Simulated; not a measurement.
```yaml
crystal:
  lattice:
    - [2.01867, 1.16548, 8.30195]
    - [-2.01867, 1.16548, 8.30195]
    - [0.00000, -2.33095, 8.30195]
  atoms:
    - { symbol: In, position: [0.11219, 0.11219, 0.11219] }
    - { symbol: In, position: [0.00003, 0.00003, 0.00003] }
    - { symbol: Se, position: [0.61515, 0.61515, 0.61515] }
    - { symbol: Se, position: [0.83033, 0.83033, 0.83033] }
```

All values below come from PBE+D3BJ, rigid bands (plane waves, PAW, scalar-relativistic). Condition of this run: functional PBE, cell relaxed with it. Cell: cell and atoms relaxed with PBE+d3bj.

Problem. Predict the electron conductivity mass (n e² τ/σ) at 300 K, by direction if it differs.

Solution. 0.127 (x), 0.127 (y), 0.046 (z) mₑ.

Problem. And the band gap?

Solution. 0.30 eV at this level; semilocal functionals usually fall short of the measured gap.

Rigid bands, one relaxation time for all states, no polarons. Spin-orbit coupling is left out; where it splits the top of the valence band it changes the hole mass and lowers the gap by about a third of the splitting. Geometry: cell and atoms relaxed with PBE+D3(BJ).

Formula and space group known from diffraction (Crystallography Open Database), not checked to be the room-temperature form: InSe (R3m).
